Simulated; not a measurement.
Reference: GaN (P6_3mc), PBE with spin-orbit coupling, rigid bands (plane waves, PAW); axes and stresses refer to this cell.

```
GaN
1.0
    3.18259     0.00000     0.00000
   -1.59130     2.75620     0.00000
    0.00000     0.00000     5.18543
Ga N
2 2
Cartesian
  0.00000   1.83747  -0.00419
  1.59130   0.91873   2.58852
  0.00000   1.83747   1.94873
  1.59130   0.91873   4.54144
```

- hole mass along x = 1.46 mₑ
- hole conductivity mass = 1.56 mₑ
- band gap = 1.93 eV

**Question.** Change: biaxial stress in the c plane of -16 GPa (compression positive). What happens to hole mass along x, hole conductivity mass, band gap?

**Answer.** hole mass along x increases to 1.76 mₑ; hole conductivity mass drops to 0.63 mₑ; band gap shrinks to 1.36 eV.

**Question.** Change: biaxial stress in the c plane of -4 GPa (compression positive). What happens to hole mass along x, hole conductivity mass, band gap?

**Answer.** hole mass along x rises to 1.80 mₑ; hole conductivity mass decreases to 1.27 mₑ; band gap falls to 1.84 eV.

**Question.** Change: biaxial stress in the c plane of 12 GPa (compression positive). What happens to hole mass along x, hole conductivity mass, band gap?

**Answer.** hole mass along x drops to 1.12 mₑ; hole conductivity mass decreases to 1.33 mₑ; band gap increases to 2.00 eV.

**Question.** Change: biaxial stress in the c plane of 4 GPa (compression positive). What happens to hole mass along x, hole conductivity mass, band gap?

**Answer.** hole mass along x shrinks to 1.22 mₑ; hole conductivity mass decreases to 1.41 mₑ; band gap moves little, to 1.97 eV.

**Question.** Change: biaxial stress in the c plane of 8 GPa (compression positive). What happens to hole mass along x, hole conductivity mass, band gap?

**Answer.** hole mass along x falls to 1.15 mₑ; hole conductivity mass shrinks to 1.35 mₑ; band gap moves little, to 1.99 eV.

Masses are for dilute carriers at 300 K, harmonic means over directions unless an axis is named. Cells and atoms were relaxed with PBEsol, and the stresses are the targets of that relaxation; PBE gives the bands on these cells.  The structure type is held under load, also where the real crystal would transform.
